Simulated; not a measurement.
SiO₂, treated with PBE (plane waves, PAW).

Run with plane-wave cutoff 520 eV, 10×10×6 k mesh (along the axes of the cell as run), Fermi–Dirac smearing 0.03 eV, scalar-relativistic PAW data made under PBE.

Starting structure:

```
O2Si
1.0
    4.95700     0.00000     0.00000
    0.00000     4.95700     0.00000
    0.00000     0.00000     6.89030
Si O
4 8
Cartesian
  1.51040   1.51040   0.00000
  3.98890   0.96810   5.16772
  0.96810   3.98890   1.72257
  3.44660   3.44660   3.44515
  1.18026   0.54973   1.25817
  3.65876   1.92877   3.90956
  1.29824   3.02823   0.46441
  3.77674   4.40727   4.70332
  4.40727   3.77674   2.18698
  1.92877   3.65876   2.98074
  3.02823   1.29824   6.42589
  0.54973   1.18026   5.63213
```

Q: Into what structure does the relaxation of cell and atoms lead at this level, with the symmetry of the start kept?

A: The volume increases by 8.5 %; final space group P4_12_12.
```
O2Si
1.0
    5.08560     0.00000     0.00000
    0.00000     5.08560     0.00000
    0.00000     0.00000     7.10412
Si O
4 8
Direct
  0.29363   0.29363   0.00000
  0.79363   0.20637   0.75000
  0.20637   0.79363   0.25000
  0.70637   0.70637   0.50000
  0.24126   0.09300   0.17399
  0.74126   0.40700   0.57601
  0.25874   0.59300   0.07601
  0.75874   0.90700   0.67399
  0.90700   0.75874   0.32601
  0.40700   0.74126   0.42399
  0.59300   0.25874   0.92399
  0.09300   0.24126   0.82601
```

Note: this is α-cristobalite, and PBE puts its volume well above that of the published cell.
